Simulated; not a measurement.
Base system: SnO in the litharge type structure (space group P4/nmm, No. 129; a = 3.8362 Å, c = 4.7574 Å; layered, stacked along the Cartesian z axis). Axes: x, y, z lie along a, b, c of the conventional cell.

(Cell as relaxed with PBE-D3(BJ).)

Levels (PAW, earlier PAW set): PBE-D3(BJ) (420 eV, no SOC); r2SCAN+rVV10 (500 eV, no spin-orbit coupling).

Each level relaxes its own structure.

| base | PBE-D3(BJ) | r2SCAN+rVV10 |
|---|---|---|
| volume per atom | 17.50 Å³ | 17.13 Å³ |
| lattice parameter a | 3.836 Å | 3.793 Å |
| band gap | zero | zero |

It is then changed as follows: the symmetric strain tensor [-0.0228 0.0087 -0.0107; 0.0087 0.0055 -0.0016; -0.0107 -0.0016 0.0031], atoms relaxed at fixed cell.

```tsv
quantity	PBE-D3(BJ)	r2SCAN+rVV10
energy relative to the base (free energy F)	+3.9 meV/atom	___
pressure (mean of the normal stresses, compression positive)	1.1 GPa	___
largest internal atomic displacement	0.027 Å	___
band gap	zero	___
shortest interatomic distance	2.221 Å	___
```

Q: What does r2SCAN+rVV10 give?

A: 
- energy relative to the base (free energy F), r2SCAN+rVV10: +4.3 meV/atom
- pressure (mean of the normal stresses, compression positive), r2SCAN+rVV10: 1.2 GPa
- largest internal atomic displacement, r2SCAN+rVV10: 0.026 Å
- band gap, r2SCAN+rVV10: zero
- shortest interatomic distance, r2SCAN+rVV10: 2.197 Å

PBE-D3(BJ)'s energy relative to the base lies 0.4 meV/atom below r2SCAN+rVV10's; PBE-D3(BJ)'s shortest interatomic distance lies 0.024 Å above r2SCAN+rVV10's (1.1 %); the two agree on the band gap. Neither level is exact; r2SCAN+rVV10 is the comparison here, not a measurement.

The mesh was chosen for an insulator and is coarse for the gapless case. No phonon test of stability was made. All final runs are without spin polarisation. A zero or small gap of SnO can be the functional's error rather than a property of the material.
